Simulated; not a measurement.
## WSe2, response to strain

Consider WSe2 in the 2H-MoS2 type structure (space group P6_3/mmc, No. 194; a = 3.279 Å, c = 12.786 Å; layered, stacked along the Cartesian z axis). Axes: x lies along a and z along c of the hexagonal cell.

Strains are applied to the cell and any free atomic positions relax; under biaxial strain the out-of-plane vector relaxes too.

Computed with PBE-D3(BJ) (PAW; 420 eV plane waves; no spin-orbit coupling).

Candidates:
(a) uniaxial strain ε_yy = −4.99 %
(b) isotropic strain −0.70 %
(c) biaxial strain +0.92 %, plane normal [001], relaxed out of plane

Before the change:

| Property | Result |
|---|---|
| Band gap | 0.87 eV |

Problem. Order them by band gap, highest first.

Solution. (a) uniaxial strain ε_yy = −4.99 % (0.89 eV), (c) biaxial strain +0.92 %, plane normal [001], relaxed out of plane (0.86 eV), (b) isotropic strain −0.70 % (0.83 eV)

Spin-orbit coupling, missing from the scalar runs, can matter with W. Stability against distortions was not tested.
